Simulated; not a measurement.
A structure of (SrSnO3)4/(BaSnO3)4 cubic perovskite (001) superlattice on BaSnO3 +3.0% (SrSnO3 held in this type, which need not be the stable form; untilted and non-polar, as the cell's symmetry holds it, where a distortion can lie lower) off equilibrium:

```yaml
crystal:
  lattice:
    - [4.30130, 0.00000, 0.00000]
    - [0.00000, 4.30130, 0.00000]
    - [0.00000, 0.00000, 32.16440]
  atoms:
    - { symbol: Sr, position: [0.00000, 0.00000, 0.00000] }
    - { symbol: O, position: [0.50000, 0.50000, 0.00000] }
    - { symbol: Sn, position: [0.50000, 0.50000, 0.06145] }
    - { symbol: O, position: [0.50000, 0.00000, 0.06145] }
    - { symbol: O, position: [0.00000, 0.50000, 0.06145] }
    - { symbol: Sr, position: [0.00000, 0.00000, 0.12289] }
    - { symbol: O, position: [0.50000, 0.50000, 0.12289] }
    - { symbol: Sn, position: [0.50000, 0.50000, 0.18434] }
    - { symbol: O, position: [0.50000, 0.00000, 0.18434] }
    - { symbol: O, position: [0.00000, 0.50000, 0.18434] }
    - { symbol: Sr, position: [0.00000, 0.00000, 0.24579] }
    - { symbol: O, position: [0.50000, 0.50000, 0.24579] }
    - { symbol: Sn, position: [0.50000, 0.50000, 0.30723] }
    - { symbol: O, position: [0.50000, 0.00000, 0.30723] }
    - { symbol: O, position: [0.00000, 0.50000, 0.30723] }
    - { symbol: Sr, position: [0.00000, 0.00000, 0.36868] }
    - { symbol: O, position: [0.50000, 0.50000, 0.36868] }
    - { symbol: Sn, position: [0.50000, 0.50000, 0.43013] }
    - { symbol: O, position: [0.50000, 0.00000, 0.43013] }
    - { symbol: O, position: [0.00000, 0.50000, 0.43013] }
    - { symbol: Ba, position: [0.00000, 0.00000, 0.49368] }
    - { symbol: O, position: [0.50000, 0.50000, 0.49368] }
    - { symbol: Sn, position: [0.50000, 0.50000, 0.55723] }
    - { symbol: O, position: [0.50000, 0.00000, 0.55723] }
    - { symbol: O, position: [0.00000, 0.50000, 0.55723] }
    - { symbol: Ba, position: [0.00000, 0.00000, 0.62079] }
    - { symbol: O, position: [0.50000, 0.50000, 0.62079] }
    - { symbol: Sn, position: [0.50000, 0.50000, 0.68434] }
    - { symbol: O, position: [0.50000, 0.00000, 0.68434] }
    - { symbol: O, position: [0.00000, 0.50000, 0.68434] }
    - { symbol: Ba, position: [0.00000, 0.00000, 0.74789] }
    - { symbol: O, position: [0.50000, 0.50000, 0.74789] }
    - { symbol: Sn, position: [0.50000, 0.50000, 0.81145] }
    - { symbol: O, position: [0.50000, 0.00000, 0.81145] }
    - { symbol: O, position: [0.00000, 0.50000, 0.81145] }
    - { symbol: Ba, position: [0.00000, 0.00000, 0.87500] }
    - { symbol: O, position: [0.50000, 0.50000, 0.87500] }
    - { symbol: Sn, position: [0.50000, 0.50000, 0.93855] }
    - { symbol: O, position: [0.50000, 0.00000, 0.93855] }
    - { symbol: O, position: [0.00000, 0.50000, 0.93855] }
```

These are PBE (plane waves to 420 eV, PAW) values and carry that method's errors. No spin–orbit coupling. Its k-point mesh 7×7×1, Fermi–Dirac width 0.01 eV.

### Question
What forces act on the atoms (eV/Å, in the order given), and what is the pressure?

### Answer
| atom | Fx | Fy | Fz |
|---|---|---|---|
| Sr1 | 0.000 | 0.000 | -0.018 |
| O2 | 0.000 | 0.000 | -0.022 |
| Sn3 | 0.000 | 0.000 | 0.005 |
| O4 | 0.000 | 0.000 | 0.001 |
| O5 | 0.000 | 0.000 | 0.001 |
| Sr6 | 0.000 | 0.000 | -0.001 |
| O7 | 0.000 | 0.000 | 0.000 |
| Sn8 | 0.000 | 0.000 | 0.000 |
| O9 | 0.000 | 0.000 | 0.000 |
| O10 | 0.000 | 0.000 | 0.000 |
| Sr11 | 0.000 | 0.000 | 0.001 |
| O12 | 0.000 | 0.000 | 0.000 |
| Sn13 | 0.000 | 0.000 | -0.005 |
| O14 | 0.000 | 0.000 | -0.001 |
| O15 | 0.000 | 0.000 | -0.001 |
| Sr16 | 0.000 | 0.000 | 0.018 |
| O17 | 0.000 | 0.000 | 0.022 |
| Sn18 | 0.000 | 0.000 | 0.793 |
| O19 | 0.000 | 0.000 | -0.204 |
| O20 | 0.000 | 0.000 | -0.204 |
| Ba21 | 0.000 | 0.000 | 0.013 |
| O22 | 0.000 | 0.000 | 0.023 |
| Sn23 | 0.000 | 0.000 | -0.006 |
| O24 | 0.000 | 0.000 | -0.002 |
| O25 | 0.000 | 0.000 | -0.002 |
| Ba26 | 0.000 | 0.000 | 0.001 |
| O27 | 0.000 | 0.000 | 0.000 |
| Sn28 | 0.000 | 0.000 | 0.000 |
| O29 | 0.000 | 0.000 | 0.000 |
| O30 | 0.000 | 0.000 | 0.000 |
| Ba31 | 0.000 | 0.000 | -0.001 |
| O32 | 0.000 | 0.000 | 0.000 |
| Sn33 | 0.000 | 0.000 | 0.006 |
| O34 | 0.000 | 0.000 | 0.002 |
| O35 | 0.000 | 0.000 | 0.002 |
| Ba36 | 0.000 | 0.000 | -0.013 |
| O37 | 0.000 | 0.000 | -0.023 |
| Sn38 | 0.000 | 0.000 | -0.793 |
| O39 | 0.000 | 0.000 | 0.204 |
| O40 | 0.000 | 0.000 | 0.204 |

Pressure: -4.77 GPa.
